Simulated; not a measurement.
Base system: BP in the zinc blende structure (space group F-43m, No. 216; a = 4.520 Å). Axes: x, y, z lie along the cube axes.

Structures relaxed with PBEsol, no spin-orbit coupling.

Base:

Simulated powder pattern, Cu Kα1, λ = 1.54056 Å (kinematic, ideal powder, no thermal factors, no anomalous dispersion; the 8 strongest lines at most, above 2 %, up to 2θ = 90°):

| 2θ (°) | I/Imax (%) | hkl |
|---|---|---|
| 34.33 | 100 | (111) |
| 39.85 | 25 | (200) |
| 57.63 | 43 | (220) |
| 68.83 | 35 | (311) |
| 72.36 | 5.8 | (222) |
| 85.94 | 7.1 | (400) |

Modification: uniaxial stress, 2 GPa tension along z, with the cell and atoms free to relax against it.

After the change:

Simulated powder pattern, Cu Kα1, λ = 1.54056 Å (kinematic, ideal powder, no thermal factors, no anomalous dispersion; the 8 strongest lines at most, above 2 %, up to 2θ = 90°):

```json
[
 {"2θ (°)": "34.29", "d (Å)": "2.613", "I/Imax (%)": "100", "hkl": "(111)"},
 {"2θ (°)": "39.59", "d (Å)": "2.274", "I/Imax (%)": "8.4", "hkl": "(020)"},
 {"2θ (°)": "39.90", "d (Å)": "2.257", "I/Imax (%)": "16", "hkl": "(200)"},
 {"2θ (°)": "57.47", "d (Å)": "1.602", "I/Imax (%)": "28", "hkl": "(220)"},
 {"2θ (°)": "57.71", "d (Å)": "1.596", "I/Imax (%)": "14", "hkl": "(202)"},
 {"2θ (°)": "68.44", "d (Å)": "1.370", "I/Imax (%)": "12", "hkl": "(131)"},
 {"2θ (°)": "68.87", "d (Å)": "1.362", "I/Imax (%)": "23", "hkl": "(311)"},
 {"2θ (°)": "72.25", "d (Å)": "1.307", "I/Imax (%)": "5.8", "hkl": "(222)"}
]
```

The indices after the change refer to the base's conventional cell with its axes reordered, so that the second index belongs to the stretched axis, z; one index is shown for lines that coincide. The space group is now I-4m2 (No. 119).

Load acts through the strain it causes; cell and atoms are relaxed under it. Stability under load was not tested beyond the relaxation.
